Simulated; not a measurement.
**Ga2O3: response to strain**

Start from Ga2O3 (space group C2/m, No. 12).

```xyz
10
Lattice="6.2276 -1.5417 0.0000 6.2276 1.5417 0.0000 -1.3923 0.0000 5.7103" Properties=species:S:1:pos:R:3 pbc="T T T"
Ga     0.0133     0.0000     4.5380
Ga    11.0496     0.0000     1.1723
Ga     7.7644     0.0000     1.7940
Ga     3.2986     0.0000     3.9164
O      1.8842     0.0000     0.6235
O      9.1787     0.0000     5.0868
O      1.3778     0.0000     3.2227
O      9.6851     0.0000     2.4876
O      5.8207     0.0000     1.4659
O      5.2422     0.0000     4.2444
```

Cartesian axes are those of the cell as printed.

Strains are applied to the cell and any free atomic positions relax.

Levels (PAW): PBE (420 eV, no spin-orbit coupling); PBEsol (420 eV, without spin-orbit coupling).

The base cell above is that of PBE; each level relaxes its own structures.

```csv
case,"shift of the gap caused by the change, PBE","shift of the gap caused by the change, PBEsol"
isotropic strain +4.69 %,-0.98 eV,-1.00 eV
uniaxial strain ε_xx = +1.29 %,-0.10 eV,-0.10 eV
tensor shear ε_xy = −0.99 %,-0.01 eV,-0.01 eV
tensor shear ε_xy = −0.87 %,0.00 eV,0.00 eV
"strain tensor (xx, yy, zz, yz, xz, xy) = (−1.95, +0.62, +0.48, +1.04, −0.22, −0.02) %",+0.07 eV,+0.07 eV
```

The two levels differ by at most about 0.02 eV. They put the cases in the same order.

Semilocal Kohn–Sham gaps tend to fall short of experiment. No phonon test of stability was made.
